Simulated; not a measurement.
# bcc Mo (1 1 0) on 3C silicon carbide (0 0 1) (film strained to the substrate, faces as cut)

A periodic stack without vacuum, bcc Mo (1 1 0) on 3C silicon carbide (0 0 1) (film strained to the substrate, faces as cut): substrate slab C15Si18, film Mo20, surface cells [[-3, 0], [-1, -1]] and [[0, 2], [-2, -1]], film strained by -2.0 and +3.9 %, faces Si/Si and Mo/Mo as cut (like faces can put a slab off its formula).

The start was prepared with a machine-learned potential, and the result is one local minimum, with the in-plane cell held and forces under 0.04 eV/Å; the film can end far from its bulk form.

The numbers are results of PBE (plane waves to 420 eV, PAW), not measurements. Spin–orbit coupling is left out; the runs are not spin-polarised; PBE gaps are too small against experiment. Its k-point mesh 3×8×1, Fermi–Dirac width 0.05 eV.

- interface area: 28.8 Å²
- period: 24.18 Å
- gaps between the outermost planes at the two interfaces: 2.03 and 2.13 Å
- Mo–Si contacts across the interfaces within 1.22 times the sum of covalent radii: 15, mean 2.71 Å
- hole barrier (PBE): 0.90 eV
- electron barrier (PBE): 0.47 eV

```
Mo20C15Si18
1.0
    9.29129     0.00033     0.04635
    0.00012     3.09671    -0.05429
    1.15323     0.35062    24.18493
C Si Mo
15 18 20
Cartesian
  6.37988   1.45626   2.13050
  3.27366   1.37051   2.19149
  9.48605   1.36923   2.22472
  6.35018   1.47131   6.54926
  3.25904   1.47479   6.54339
  9.46511   1.47683   6.57109
  4.82711   2.98361   4.32361
  1.72514   2.98230   4.32596
  7.90852   2.98659   4.34432
  6.35323   1.53082  10.86034
  3.26941   1.63209  10.98571
  9.38957   1.49928  10.94016
  4.78881   3.07030   8.70565
  1.71017   3.06602   8.73683
  7.89823   3.04771   8.68304
  6.37418   3.00408   3.21944
  3.27595   2.94620   3.24519
  9.47271   2.94605   3.28159
  7.97818   1.45032   1.05654
  4.79184   1.46704   1.03303
  1.73964   1.21050   1.05174
  6.34490   3.04015   7.61075
  3.24785   3.04189   7.61732
  9.46643   3.04396   7.64193
  7.90892   1.45749   5.47068
  4.81439   1.45438   5.44810
  1.72128   1.45322   5.44127
  6.41105   3.09075  11.94157
  3.48533   3.23616  12.09023
  9.15844   3.04403  12.01349
  7.89022   1.51405   9.78784
  4.79550   1.54545   9.82252
  1.70070   1.53846   9.87983
  2.97280   2.01988  14.29301
  7.64858   2.32812  14.15931
  0.73749   0.51186  14.30135
  5.26337   0.44298  14.22388
  0.64943   2.17361  16.42589
  5.31569   2.15329  16.40560
  7.61949   0.59767  16.39779
  2.98735   0.58346  16.48048
  7.61210   2.19152  18.63766
  2.97265   2.18969  18.62871
  5.31033   0.63735  18.64975
  9.91785   0.63410  18.68976
  5.26031   2.23208  20.83705
  9.94972   2.24178  20.87506
  2.96155   0.71723  20.83152
  7.60241   0.63679  20.90140
  2.94943   2.48891  23.00031
  7.59290   2.25868  23.00235
  9.86567   0.60420  23.13112
  5.32052   0.59841  23.09968
```
